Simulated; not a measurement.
Input and output of a self-consistent single point for LiMnTe2 (P3m1, 4 atoms in the cell) (unnamed code).

Method of the run: LDA (PW92), default PAW files made with PBE (plane waves; the unnamed code).

```
CELL_PARAMETERS angstrom
      4.21948     0.00000     0.00000
     -2.10974     3.65417     0.00000
      0.00000     0.00000     7.17742
ATOMIC_POSITIONS crystal
  Li 0.00000 0.00000 0.80394
  Mn 0.33333 0.66667 0.34877
  Te 0.33333 0.66667 0.99730
  Te 0.66667 0.33333 0.50966
```
Moments meant for the start (each program seeds them in its own way; μB, in the order of the atoms Li Mn Te Te): 0.0 4.0 0.0 0.0.

Reference input (self-consistent single point, DFT, LDA (PW92), plane waves, default PAW files made with PBE): basis.ecutwfc = 420 eV; kpoints.mp_grid.grid = 8 8 4; hamiltonian.xc = lda; hamiltonian.pseudopotentials = {kind: paw} (the program's default PAW files); magnetization.spin_polarized = true; scf.occupations.method = fermi_dirac; scf.occupations.width = 0.1 eV. This run's input differs from it in these lines:

Unnamed-code input:
```diff
@@ -14,3 +14,3 @@
   mp_grid:
-    grid: [8, 8, 4]
+    grid: [5, 5, 3]
 hamiltonian:
@@ -24,3 +24,3 @@
     method: fermi_dirac
-    width: 0.1
+    width: 0.02
 output:
```

Output, abridged:

```
SCF iter   1: F=—  HF=-17697.497151 eV  |F-HF|=—  |Δ(HF+E_count)|=         —  Δρ=4.01e-2 (↑4.01e-2 ↓2.24e-2)  dr2=4.60e0  dr2_m=1.30e-1  M=4.033 μB ∫|m|=4.259 μB  β_m=0.30  ethr=3.10e-3  ⟨swp⟩=6.9  Hψ=3398  notcnv=0
Mixer restart at iter 1: flushing history
all-band conjugate gradients solve this SCF's bands
preconditioner: auto → Kerker (q_TF=auto, 2.390 Å⁻¹)
spin=Collinear: Kerker preconditioning applied to the charge; magnetization (m = ρ↑ − ρ↓) channel mixes plain (no charge-response kernel on spin).
   [... lines left out ...]
SCF iter  13: F=—  HF=-17697.737677 eV  |F-HF|=—  |Δ(HF+E_count)|=   1.50e-7  Δρ=3.71e-6 (↑3.71e-6 ↓2.28e-6)  dr2=9.99e-8  dr2_m=4.43e-9  M=4.016 μB ∫|m|=4.470 μB  β_m=0.97  ethr=2.52e-10  ⟨swp⟩=2.0  Hψ=988  notcnv=0  defer=75
SCF iter  14: F=-17697.737677 eV  HF=-17697.737677 eV  |F-HF|=8.25e-9  |Δ(HF+E_count)|=   3.82e-9  Δρ=1.45e-6 (↑8.84e-7 ↓1.45e-6)  dr2=1.22e-8  dr2_m=2.89e-10  M=4.016 μB ∫|m|=4.470 μB  ethr=2.00e-10  ⟨swp⟩=9.9  Hψ=3524  notcnv=0
SCF 1 converged in 14 iterations: F = -17697.737677 eV  dr2 = 1.22e-8
Magnetization: 4.0160 μB (27.0080 up, 22.9920 down)
Absolute magnetization: 4.4744 μB (∫|ρ↑−ρ↓|, with the PAW one-centre terms)
Spin contamination: 0.3320 ħ² per cell (⟨S²⟩ above its minimum at these occupations)
Per-site moments (μB) at R_I (Å): [(0.010013356090085709, 1.1565314018390938), (3.7399461697303242, 1.0405926554966252), (-0.10209576856966182, 1.0405926554966252), (-0.016111303735659242, 1.112081047439048)]
Free energy (F): -17697.737677 eV
Internal energy: -17697.733829 eV  (E = F + TS)
E sigma→0 (E₀):  -17697.735753 eV
Entropy (-TS):   -0.003848 eV (-0.962 meV/atom)
Fermi energy:    6.260507 eV
--- Forces (eV/Å), atoms counted from 1 ---
  atom   1  Li    -0.00000000     0.00000000     0.01570792
   [... lines left out ...]
  atom   4  Te    -0.00000000    -0.00000000    -0.33986780
--- Stress (GPa, compression-positive) ---
       -2.875950       0.000000      -0.000000
        0.000000      -2.875950      -0.000000
       -0.000000      -0.000000      -3.653204
  P = ⅓ Tr σ = -3.1350 GPa (-31.350 kbar)
  The stress holds the Pulay correction. Without it, at fixed plane waves, as pw.x and ABINIT print it: P = -3.1628 GPa
```

The run converged in 14 iterations. Against the reference run the free energy rises by 7.2 meV/atom, the pressure moves little (-3.07 to -3.14 GPa), the largest force goes from 0.307 to 0.346 eV/Å and the size of the net moment moves little (1.01 to 1.00 μB/atom).

The starting cell comes from a database of computed structures (which also holds hypothetical and non-ambient phases and stackings), without a prior relaxation at this level. Its lattice was rescaled by up to half a per cent. One atom was moved a little off its site on purpose. With one magnetic atom in the cell only a parallel order is possible. With a pressure of about -3 GPa the cell is away from its equilibrium volume at this level. The unnamed code's pressure includes its estimate of the finite-basis (Pulay) stress.
